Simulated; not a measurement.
For AlB2-type YB₂, LDA (PAW) gives:

```
Item                              Value
------------------------------  -------
equilibrium lattice constant a  3.246 Å
c axis length                   3.802 Å
```

Q: What does PBE (plane waves, PAW) give for the same quantities?

A: 
- lattice constant a: 3.296 Å (grows by 1.5 %)
- lattice parameter c: 3.858 Å (goes up by 1.5 %)

Changes are worked out from the printed values.

Unless a cell is named, each level is at its own relaxed cell (LDA 11.56, PBE 12.10 Å³/atom).

The program's density-functional and Hartree–Fock values are scalar-relativistic unless marked +SOC, with PAW data made under PBE.
